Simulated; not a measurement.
# What H interstitial (started 1.49 Å from the nearest host atom), symmetric start does to AlCo

The parent structure is an 8-atom supercell of AlCo in the CsCl type structure (space group Pm-3m, No. 221; a = 2.823 Å; non-magnetic) at its relaxed geometry.

Modification: a neutral H interstitial (started 1.49 Å from the nearest host atom), symmetric start, atoms relaxed at fixed cell.

Level of theory: PBEsol (PAW, no SOC), earlier PAW set. Settings: 9×9×9 k-points, 0.05 eV Fermi–Dirac smearing.

```json
[
 {"quantity": "pressure", "base": "0.0 GPa", "changed": "7.8 GPa", "shift": "+7.8 GPa"},
 {"quantity": "largest displacement of a host atom from its site in the perfect cell", "base": "–", "changed": "0.10 Å", "shift": "–"},
 {"quantity": "final site of the added atom", "base": "–", "changed": "2 Co at 1.51 Å and 4 Al at about 2.00 Å (octahedral)", "shift": "–"}
]
```

Cost of the whole job for the changed cell (relaxation, final SCF and bands): roughly 13 core-minutes.

The magnetic state is the one reached from the starting moments; the real material's order can differ, and small cells can't hold many antiferromagnetic ones. The cell is small, so the values are those of an ordered compound at a high defect concentration; dilute-limit values will differ. The H atom started off the octahedral site (cell symmetry Imm2) and moved onto it (I4/mmm). The start's symmetry was never broken, so it may sit on a saddle. Seeded moments were not kept for the base. Spin-polarised in the final run: H interstitial (started 1.49 Å from the nearest host atom); the other runs are not. The defect cell is spin-polarised and ends with 0.6 μB, a fractional moment that hangs on the mesh and smearing.
